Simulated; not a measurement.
**La2O3, pressure series**

Base system: La2O3 (space group P-3m1, No. 164; a = 3.9065 Å, c = 6.0394 Å).

Cell and atoms are relaxed at each pressure.

Levels (PAW, earlier PAW set): PBEsol (420 eV, scalar-relativistic without spin-orbit coupling); r2SCAN (500 eV, without spin-orbit coupling); HSE06 (420 eV, without spin-orbit coupling); PBEsol+SOC (600 eV, with spin-orbit coupling).

Band gaps by level, all at the geometries relaxed with PBEsol:

```tsv
case	PBEsol	r2SCAN	HSE06	PBEsol+SOC
base	3.77 eV	4.23 eV	5.30 eV	3.76 eV
pressure 3 GPa	3.77 eV	4.23 eV	5.29 eV	3.75 eV
pressure 7 GPa	3.75 eV	4.21 eV	5.28 eV	3.73 eV
pressure 15 GPa	3.69 eV	4.15 eV	5.20 eV	3.67 eV
pressure 30 GPa	3.61 eV	4.07 eV	5.10 eV	3.58 eV
pressure 50 GPa	3.60 eV	4.08 eV	5.09 eV	3.57 eV
```

Single points use the geometry relaxed with PBEsol. HSE06 gaps are upper bounds (no full band path). Differences between runs with and without spin-orbit coupling are approximate. Load acts through the strain it causes; cell and atoms are relaxed under it. No phonon test of stability was made. Competing high-pressure phases were not computed.
